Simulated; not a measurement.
Step 1 of the relaxation of Ce on the Si site in alpha quartz, charge −1: positions (Å) and forces (eV/Å). These are PBE, PAW (plane waves to 420 eV) values and carry that method's errors. Γ-point k-points, spin-polarised from a moment of 1 μB. The relaxation began from the geometry relaxed at the charge before, with small random moves.

```
243
Lattice="15.0634 0.0000 0.0000 -7.5317 13.0453 0.0000 0.0000 0.0000 16.5285" Properties=species:S:1:pos:R:3:forces:R:3 pbc="T T T"
Ce    -1.0255     1.8372     1.8415   -0.9092    0.4353   -0.0983
Si     2.4068     0.1276     3.6131    0.4578   -0.2176   -0.5435
Si     1.6316     2.3259    -0.1613    0.9601   -0.2076    0.4614
O     -1.1243     3.2757     3.3811    1.1595    2.2308    1.2672
O      0.8604     1.6248     1.0196    1.2227   -0.4969   -0.3175
O      1.4681     1.2485     4.2784   -0.4829    1.0616    0.9185
O      0.9275     3.8180     4.9719    0.1197    0.2036   -0.0323
O      3.3882     0.7827     2.4771   -0.0604   -0.3404    0.2887
O      3.1289     2.6472     0.4787    0.0978    0.0426   -0.1315
Si    -1.1815     2.0225     7.3282   -0.3497    0.2508   -0.5242
Si     2.4117    -0.0118     9.1912    0.1582    0.1076    0.0228
Si     1.3518     2.3467     5.5251   -0.4662   -0.2387   -0.5503
O     -1.0671     3.2033     8.4492    0.0242   -0.0086    0.1081
O      0.2545     1.7833     6.6068    0.3427   -0.0068   -0.1127
O      1.4641     1.1078     9.8812   -0.0213    0.0741    0.0648
O      0.8262     3.6374    10.2982    0.2067   -0.2077    0.2452
O      3.3843     0.6694     8.0744   -0.0464   -0.1934    0.1716
O      2.7969     2.4980     6.2340    0.2013   -0.0071    0.1679
Si    -1.1619     2.0353    12.8713    0.0441    0.2085    0.4583
Si     2.5491     0.0238    14.5497   -0.3168    0.4042    0.3172
Si     1.3308     2.2630    11.0255    0.0266    0.1166   -0.2888
O     -0.9947     3.1903    14.0070    0.0272   -0.0296   -0.1897
O      0.2650     1.7644    12.1376   -0.1586   -0.1175    0.0831
O      1.7223     1.3103    15.0969    0.1399   -0.2191   -0.3725
O      0.9228     3.6898    15.8377    0.0414    0.2358    0.0209
O      3.5520     0.5943    13.4062    0.1983    0.1349   -0.2304
O      2.7678     2.5444    11.7290    0.1229    0.0102    0.0581
Si    -3.7200     6.4399     1.8377    0.1856   -0.0735   -0.0830
Si    -0.0880     4.4758     3.8405   -0.5526   -2.9561   -1.1509
Si    -1.1991     6.5986     0.0033    0.0613   -0.2287   -0.2407
O     -3.5743     7.6204     2.9583   -0.0258   -0.0719    0.0215
O     -2.2934     6.1524     1.1115   -0.2440    0.0708    0.1677
O     -0.9439     5.6787     4.4283   -0.4284    1.1481    0.5429
O     -1.7680     8.1309     4.9022   -0.1110    0.1424   -0.1172
O      0.8213     4.9684     2.5348   -0.4709   -0.5749    0.7633
O      0.2261     6.8573     0.7345   -0.0033    0.1248   -0.0925
Si    -3.7305     6.4268     7.3530   -0.0366    0.0573    0.2919
Si    -0.1214     4.3135     9.1684   -0.2823   -0.1338   -0.1231
Si    -1.2033     6.7735     5.5927   -0.0766   -0.2283   -0.1326
O     -3.6162     7.5913     8.4924    0.0767   -0.0331   -0.0375
O     -2.2901     6.1816     6.6575    0.2307    0.0207   -0.1133
O     -1.0864     5.4156     9.8765   -0.0341    0.1480    0.1190
O     -1.6499     7.9873    10.2708    0.1336   -0.1641    0.0863
O      0.7944     5.0160     8.0248    0.1377    0.1429   -0.1305
O      0.1980     7.0651     6.3581    0.1097   -0.0103    0.1727
Si    -3.6962     6.4480    12.8405   -0.0826   -0.2769    0.2595
Si    -0.0692     4.3215    14.7250   -0.2661   -0.2129   -0.1340
Si    -1.1834     6.5988    10.9932    0.0387    0.0953   -0.0170
O     -3.5717     7.6086    13.9740   -0.1360   -0.0970   -0.0927
O     -2.2583     6.1742    12.1391    0.0292   -0.0380   -0.0264
O     -1.0531     5.4113    15.4165   -0.0326    0.3346    0.1241
O     -1.6645     7.9792    15.8049    0.0426   -0.0687    0.0426
O      0.8464     5.0143    13.5687    0.0404    0.2385   -0.1775
O      0.2635     6.8474    11.7015   -0.2382    0.0542   -0.2250
Si    -6.2874    10.8821     1.8370    0.0967    0.2696   -0.1269
Si    -2.6592     8.7539     3.6778    0.1206    0.0480   -0.0166
Si    -3.7355    11.0002    -0.0002   -0.1138    0.0383   -0.1507
O     -6.1042    12.0835     2.9170    0.0242   -0.2081   -0.0210
O     -4.8827    10.5847     1.0660   -0.0832   -0.0685    0.1139
O     -3.6310     9.9107     4.2870    0.0229   -0.0453    0.0637
O     -4.2230    12.4533     4.7713    0.1810   -0.2378    0.1515
O     -1.6669     9.4005     2.5575    0.0357    0.0925   -0.0122
O     -2.3369    11.2806     0.7674    0.1673   -0.0289    0.1118
Si    -6.2321    10.7774     7.3465    0.0489   -0.0467   -0.0282
Si    -2.6188     8.6888     9.1696   -0.2904   -0.1411   -0.0230
Si    -3.7476    11.0455     5.4544   -0.0666    0.2726   -0.3482
O     -6.0740    11.9334     8.4821   -0.0528   -0.1436   -0.0611
O     -4.8276    10.5530     6.5589   -0.1947   -0.0680    0.2153
O     -3.5593     9.7940     9.8951   -0.0377    0.1721    0.0837
O     -4.1938    12.3394    10.3378   -0.0489    0.0224   -0.0871
O     -1.7215     9.3813     8.0061    0.1473    0.1144   -0.1151
O     -2.3137    11.2666     6.1862    0.1846   -0.0376    0.1278
Si    -6.2170    10.7817    12.8486    0.2669    0.2726    0.2406
Si    -2.6258     8.6990    14.7091    0.1968   -0.0103    0.1328
Si    -3.7076    10.9555    11.0292    0.2951   -0.1027    0.0184
O     -6.0339    12.0113    13.9112   -0.1048   -0.3544   -0.2871
O     -4.7792    10.4515    12.1441   -0.2738   -0.0176    0.1198
O     -3.5695     9.7870    15.4488   -0.1307    0.1493    0.0973
O     -4.1450    12.3701    15.7526    0.0923   -0.1010   -0.0114
O     -1.6823     9.4191    13.6014    0.1349    0.1509   -0.1747
O     -2.2633    11.2312    11.7335   -0.1507   -0.0252   -0.1301
Si     3.9666     2.1339     1.7948   -0.4726    0.1907   -0.5728
Si     7.4739     0.0076     3.6670   -0.0577   -0.0351   -0.1749
Si     6.4354     2.3033     0.0236   -0.1650   -0.1824    0.1487
O      3.9637     3.2979     2.9322    0.1801    0.2351    0.2796
O      5.4766     1.8403     1.2632    0.2579   -0.0007   -0.0908
O      6.5226     1.1045     4.3938   -0.0385    0.1862    0.2109
O      5.8514     3.6434     4.8198   -0.0588    0.0919   -0.0867
O      8.3957     0.6965     2.5188   -0.0065    0.0200    0.0145
O      7.9184     2.5539     0.6300   -0.2774    0.0816   -0.1276
Si     3.8677     2.0470     7.3738   -0.1426    0.1645   -0.2905
Si     7.4182    -0.0264     9.1420    0.0396    0.1901   -0.0872
Si     6.3684     2.2759     5.5208   -0.1009   -0.1753   -0.0266
O      3.9590     3.2308     8.4903    0.0610    0.0504    0.1093
O      5.2998     1.7855     6.6561    0.1746    0.0102   -0.0311
O      6.4533     1.1090     9.7982    0.0254   -0.0543   -0.0740
O      5.9408     3.6993    10.2206   -0.0177    0.0692   -0.0240
O      8.3871     0.6568     8.0187   -0.1705   -0.1952    0.2153
O      7.7972     2.5738     6.2369   -0.1622    0.0070   -0.0833
Si     3.9084     2.0694    12.7989   -0.0135   -0.1687    0.0185
Si     7.4080     0.0392    14.6795   -0.0024   -0.1000   -0.1601
Si     6.3987     2.3034    10.9026   -0.1098   -0.1585    0.1949
O      4.0317     3.1903    13.9720    0.1417    0.1773    0.0859
O      5.3398     1.8866    12.0598    0.0255    0.0370   -0.0691
O      6.4646     1.1238    15.4211   -0.0584    0.2291    0.1571
O      5.8940     3.6718    15.8643    0.0141    0.0552   -0.1195
O      8.3220     0.7653    13.5397   -0.0911   -0.1987    0.0922
O      7.8629     2.5064    11.5595    0.0328    0.0326    0.0039
Si     1.2791     6.3519     1.8666    0.2326    0.1149   -0.4622
Si     4.9074     4.3745     3.7074    0.0421   -0.2478   -0.2569
Si     3.7864     6.5826     0.0102    0.0814   -0.0540   -0.0353
O      1.3602     7.4603     3.0483    0.1638    0.4885    0.2848
O      2.7280     6.1251     1.1516   -0.0727    0.0846    0.0608
O      3.9347     5.4417     4.4432   -0.0473    0.1546    0.1099
O      3.3221     8.0062     4.7802   -0.1146    0.2324   -0.1988
O      5.8724     5.1032     2.6152   -0.0056    0.0149    0.0789
O      5.2295     6.8637     0.7105   -0.0934    0.0694   -0.1616
Si     1.2800     6.4392     7.4078    0.0463    0.0368   -0.1420
Si     4.9122     4.3723     9.1571    0.1008   -0.2363   -0.2547
Si     3.7978     6.6522     5.5253   -0.0980   -0.2492    0.0482
O      1.4245     7.4967     8.6365   -0.0460   -0.0848    0.0023
O      2.7072     6.2180     6.6600    0.0645    0.0327    0.0191
O      3.9826     5.4681     9.8993   -0.1680    0.3321    0.2704
O      3.3445     8.0142    10.4100   -0.1141    0.2036   -0.2126
O      5.7991     5.0559     7.9779   -0.0392   -0.0248    0.0497
O      5.2408     6.9532     6.2092   -0.1635    0.0541   -0.0919
Si     1.3134     6.3936    12.8530    0.0942   -0.1536    0.2462
Si     4.9346     4.3304    14.7223   -0.3467   -0.2943    0.2001
Si     3.8473     6.6180    11.0602   -0.1865   -0.3720    0.0681
O      1.4077     7.5820    13.9682   -0.0970   -0.1623   -0.1684
O      2.7681     6.1156    12.1790    0.1990    0.0527   -0.1563
O      3.9258     5.4015    15.4202    0.0552    0.0573   -0.0146
O      3.3064     7.9533    15.8041    0.0574   -0.0284   -0.0123
O      5.8703     5.0706    13.6242    0.1649    0.1657   -0.2058
O      5.2843     6.8841    11.7575    0.1083    0.0135    0.0843
Si    -1.2110    10.7934     1.8386   -0.2044   -0.1358    0.0463
Si     2.3232     8.6299     3.6469    0.1382   -0.2673   -0.1227
Si     1.2846    10.9776    -0.0366    0.4194    0.0366    0.2701
O     -1.0262    11.9440     2.9691    0.0430    0.0560    0.0899
O      0.1800    10.5092     1.0604    0.0252   -0.0456   -0.0671
O      1.4074     9.7718     4.3420   -0.0848    0.0749    0.0272
O      0.8982    12.3464     4.7817   -0.0334   -0.0431    0.0229
O      3.1998     9.2228     2.4017   -0.1770   -0.3487    0.2527
O      2.6957    11.2555     0.7366   -0.2897   -0.0533   -0.1541
Si    -1.2289    10.7634     7.2989   -0.0015   -0.0516   -0.2398
Si     2.3436     8.6536     9.2909   -0.0500    0.2297    0.1829
Si     1.3160    10.9373     5.4769    0.3487    0.0941    0.1056
O     -1.0688    11.9123     8.4356    0.0118    0.0462    0.1118
O      0.2069    10.4931     6.5803   -0.1910   -0.0316    0.1155
O      1.3627     9.7599     9.9791    0.1096   -0.3134   -0.2375
O      0.8065    12.3336    10.3030   -0.1016    0.1926   -0.1655
O      3.2254     9.3614     8.1329   -0.0556   -0.1811    0.1457
O      2.7582    11.1467     6.2211   -0.0965   -0.1093    0.0644
Si    -1.2024    10.8004    12.8880   -0.2288   -0.1296    0.0748
Si     2.3814     8.6660    14.6730    0.0657    0.2859    0.1538
Si     1.2884    10.9776    11.0445    0.1806   -0.0994    0.3039
O     -1.1142    11.9854    13.9920    0.1422    0.1697    0.1139
O      0.2555    10.5561    12.2264    0.0599   -0.0215   -0.0668
O      1.4573     9.8048    15.3812    0.0073   -0.1236   -0.1207
O      0.8461    12.3580    15.7634   -0.0417    0.0533   -0.0575
O      3.3382     9.3466    13.5375   -0.0820   -0.1517    0.0563
O      2.7559    11.2255    11.7058    0.0459    0.0096   -0.0038
Si     8.9237     2.0670     1.8135    1.0392   -0.2892   -0.5968
Si    12.2168    -0.3122     3.8081    1.0429    1.6348    0.2033
Si    11.2773     2.2961    -0.1974    0.3824    0.0920    1.2529
O      9.0118     3.2272     2.9458   -0.0525    0.1058    0.1099
O     10.3770     1.7819     1.0931   -0.8750    0.0630    0.4362
O     11.4570     1.0517     4.3519   -0.4109   -0.2517    0.0348
O     10.9000     3.6178     4.7853   -0.2270    0.2552   -0.1135
O     13.2448     0.0962     2.6632   -0.5386   -1.6226    0.4563
O     12.7545     2.5778     0.2849    0.0116    0.4230   -0.5500
Si     8.8628     2.0579     7.3492    0.4675    0.0572   -0.1164
Si    12.4362    -0.0263     9.1775   -0.0170    0.3034   -0.1897
Si    11.3576     2.2238     5.4763    0.4220   -0.4032   -0.2339
O      9.0012     3.2019     8.5021    0.0194    0.0720    0.0670
O     10.2958     1.7816     6.6311   -0.3067    0.0420    0.2002
O     11.5031     1.1049     9.8945    0.0246   -0.1418   -0.0616
O     10.9153     3.6540    10.3147    0.0745   -0.1036    0.1093
O     13.4059     0.6503     8.0553   -0.0584   -0.1522    0.2169
O     12.7962     2.4614     6.1906    0.2189    0.0173    0.4412
Si     8.8416     2.1087    12.7973    0.0290    0.1054   -0.0569
Si    12.3612     0.0069    14.6704    0.0926    0.1299    1.1078
Si    11.3937     2.2673    11.0284   -0.1722    0.1145    0.2278
O      8.8443     3.3596    13.8384   -0.0922    0.0023   -0.0927
O     10.3191     1.8222    12.1836    0.2231    0.0288   -0.2225
O     11.2954     1.1117    15.2277   -0.0405   -0.8659   -0.9266
O     10.6168     3.6610    15.7806   -0.5727    0.5864   -0.6644
O     13.3926     0.6679    13.6025    0.1579    0.0123   -0.2778
O     12.8293     2.5300    11.7485   -0.0926   -0.0536   -0.1198
Si     6.3262     6.4506     1.8304    0.1549   -0.2486   -0.0122
Si     9.9546     4.3344     3.6677    0.0640   -0.1254    0.2301
Si     8.8146     6.6773    -0.0071   -0.1015   -0.0339   -0.0796
O      6.4647     7.6658     2.8984   -0.0369   -0.0271    0.0223
O      7.7578     6.1378     1.1109   -0.1550    0.0855    0.0563
O      8.9913     5.4316     4.3941    0.0145   -0.0027   -0.0102
O      8.3757     7.9950     4.7502    0.0874   -0.1596    0.1309
O     10.8825     5.0649     2.5582    0.0212    0.0938   -0.0320
O     10.2539     6.8983     0.7145   -0.0094    0.0832   -0.0603
Si     6.3113     6.4424     7.3139    0.1600   -0.0048    0.0035
Si     9.9411     4.3341     9.2035   -0.0956   -0.2115   -0.0874
Si     8.8454     6.6222     5.4930   -0.2606   -0.0981   -0.2336
O      6.4735     7.5760     8.4635    0.1376    0.2372    0.2153
O      7.7388     6.1638     6.5970    0.1275    0.0160   -0.0447
O      8.9700     5.4192     9.9309   -0.0184    0.1021    0.0662
O      8.3557     7.9861    10.3111    0.0872   -0.1562    0.1175
O     10.8565     5.0426     8.0617    0.0052    0.0875   -0.0498
O     10.2634     6.8953     6.2246    0.0488    0.1059    0.0206
Si     6.3520     6.4476    12.9096    0.0513   -0.0746   -0.0675
Si     9.8007     4.4258    14.6045    0.3522   -0.2888    0.5785
Si     8.8516     6.6127    11.0357   -0.0402    0.1131   -0.0162
O      6.4619     7.6351    14.0151   -0.0717    0.0214   -0.0063
O      7.7941     6.1791    12.2003    0.0468    0.0173   -0.0703
O      8.9121     5.5944    15.3027   -0.1383    0.1923    0.0249
O      8.2934     8.0986    15.9054    0.0749   -0.1239    0.0568
O     10.8575     5.0679    13.5489    0.1386    0.2891   -0.3109
O     10.3020     6.9193    11.7075   -0.1491    0.0203   -0.1134
Si     3.7000    10.6745     1.8799    0.0676    0.3219   -0.2702
Si     7.4034     8.7309     3.6752    0.0945    0.3341   -0.0510
Si     6.2154    11.0273     0.0569    0.0964   -0.1838    0.5727
O      3.6698    11.6531     3.1868   -0.7080   -0.7019   -0.0854
O      5.1614    10.5026     1.1935    0.1824   -0.1387   -0.1013
O      6.4284     9.7771     4.4517    0.0065   -0.2438   -0.0744
O      5.5433    12.2067     5.0983   -0.0278   -0.4775    0.2554
O      8.3319     9.5244     2.5990   -0.0709   -0.2462    0.1353
O      7.6562    11.3365     0.7508   -0.0448   -0.2090   -0.0871
Si     3.7898    10.6869     7.4063   -0.0772    0.2476   -0.3367
Si     7.4370     8.6878     9.1719   -0.0374   -0.2436   -0.3227
Si     6.2356    10.8491     5.6522   -0.1093    0.5089   -0.0786
O      3.9458    11.9142     8.4683   -0.0661   -0.0423    0.0538
O      5.2385    10.2608     6.8015    0.1006   -0.1005    0.0048
O      6.4811     9.7995     9.8589   -0.1174    0.1926    0.1600
O      5.8340    12.3329    10.3181    0.1070   -0.1588    0.1398
O      8.4101     9.3707     8.0528   -0.0408   -0.0417    0.1159
O      7.6818    11.2287     6.2955   -0.0440   -0.0243   -0.0074
Si     3.8288    10.7202    12.8274   -0.2533    0.2944    0.2962
Si     7.3643     8.7733    14.7471   -0.0014   -0.0200    0.2308
Si     6.3342    10.9487    11.0037   -0.0027   -0.0328    0.1144
O      3.9644    11.8751    13.9718    0.0046   -0.2395   -0.2263
O      5.2613    10.4482    12.1292    0.3524   -0.0187   -0.2913
O      6.3831     9.8803    15.4294   -0.0103   -0.0280   -0.0468
O      5.7096    12.4233    15.9536   -0.6887    0.6786   -1.2031
O      8.3358     9.4631    13.6438    0.0890    0.0474   -0.1854
O      7.7709    11.2292    11.7151   -0.1015   -0.0480   -0.0876
```

The cell's energy here lies 0.80 eV above the relaxed end, reached after 8 steps.
